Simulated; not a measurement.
Base system: MgO in the rock salt structure (space group Fm-3m, No. 225; a = 4.2537 Å). Axes: x, y, z lie along the cube axes.

It is then changed as follows: tensor shear ε_xy = +1.43 % (engineering shear γ = 0.0286), atoms relaxed at fixed cell.

Calculations: PBE, no spin-orbit coupling.

Q: Give the band edges at the high-symmetry points of the new zone, measured from its valence-band maximum.

A: 
| point | valence edge (eV) | conduction edge (eV) |
|---|---|---|
| Γ | 0.00 | 4.35 |
| X | -1.24 | 8.84 |
| F₂ | -1.34 | 9.64 |
| Σ₀ | -1.34 | 9.64 |
| Y₀ | -1.06 | 10.02 |
| U₀ | -1.06 | 10.02 |
| R | -0.73 | 7.53 |
| W | -1.82 | 11.22 |
| S | -0.61 | 7.71 |
| T | -1.40 | 9.00 |

The gap is 4.35 eV, direct at Γ.

The cells carry an imposed strain or load. Stability against distortions was not tested. k-point labels follow each cell's own Brillouin zone.
